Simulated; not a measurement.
**(GaP)n/(AlAs)m (11-20) superlattices, wurtzite type**

Atoms and period relaxed at a fixed in-plane lattice; gaps on the mesh and listed points. Materials are held in the type named, stable or not.

These are PBE (plane waves to 420 eV, PAW) values and carry that method's errors. No spin–orbit coupling; PBE gaps are too small against experiment.

```
n/m      in-plane lattice  period (Å)  PBE gap (eV)
-------  ----------------  ----------  ------------
(1) 7/7              AlAs       27.51          1.14
(2) 3/3               GaP       12.06          1.23
(3) 6/2               GaP           ?          1.29
(4) 7/7               GaP       28.15          1.21
```

**Question.** Fill in the missing entries.

**Answer.** 
- (3) 6/2, period (Å): 15.79
